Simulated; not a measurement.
# Effect of biaxial strain +1.25 %, plane normal [111], relaxed out of plane on CaO

Consider CaO in the rock salt structure (space group Fm-3m, No. 225; a = 4.767 Å). Axes: x, y, z lie along the cube axes.

It is then changed as follows: biaxial strain +1.25 %, plane normal [111], relaxed out of plane (Cartesian); in-plane vectors clamped, the third vector and the atoms free.

Method: PBEsol, PAW, cutoff 420 eV, no spin-orbit coupling. k-mesh 12×12×12 (Γ-centred); smearing 0.05 eV (Fermi–Dirac).

The volume per atom increases by 0.24 Å³, from 13.54 Å³ to 13.78 Å³ and the space group changes from Fm-3m (No. 225) to R-3m (No. 166). The shortest interatomic distance grows by 1.4 pm (238.4 pm → 239.8 pm) and the energy increases by 3.1 meV/atom. The pressure (mean of the normal stresses, compression positive) goes from zero to -1.97 GPa and the band gap falls by 0.037 eV, from 3.54 eV to 3.51 eV. The gap character amounts to indirect, Γ → F and the smallest direct gap falls by 0.02 eV (3.92 eV → 3.90 eV). The electron mass goes from 1.4 mₑ along k, 0.42 mₑ across (at X) to 1.4 mₑ along k, 0.43 mₑ across (at X) and the hole mass is 0.48 mₑ out of plane, 1.3 mₑ in plane (at Γ). The valence-band top at Γ (three highest levels, from the VBM) becomes 0.00, -0.06, -0.06 eV (base: 0.00, 0.00, 0.00 eV) and the valley order (the lowest conduction-band minima on the path, energy above the VBM, named in the base's zone) goes from X along ⟨100⟩ 3.54 eV; Γ 4.78 eV to X along [001] 3.51 eV; Γ 4.59 eV. The out-of-plane strain amounts to -0.73 % and the ratio −ε⊥/ε∥ is 0.58. The mean in-plane stress (compression positive) is -2.9 GPa.

Masses are band curvatures over ±0.01 Å⁻¹ around the edge. Along k means along the line from Γ to the band edge. No phonon test of stability was made. k-point labels follow each cell's own Brillouin zone.
